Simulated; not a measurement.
Start from TaC in the rock salt structure (space group Fm-3m, No. 225; a = 4.462 Å; relaxed with 0.1 eV smearing).

Method: DFT with r2SCAN, PAW potentials and a 500 eV plane-wave cutoff, no spin-orbit coupling.

For the base:

The pressure comes out as 0.0 GPa.

Modification: the cell is scaled by 1.0212 in all directions, atoms relaxed at fixed cell.

**Question.** Predict the new energy relative to the base.

**Answer.** The energy increases by 44 meV/atom.

**Question.** Estimate the effect on the pressure.

**Answer.** The pressure goes from zero to -18.7 GPa.

The cells carry an imposed strain or load. Stability against distortions was not tested. All final runs are without spin polarisation. An odd electron count without spin: TaC.
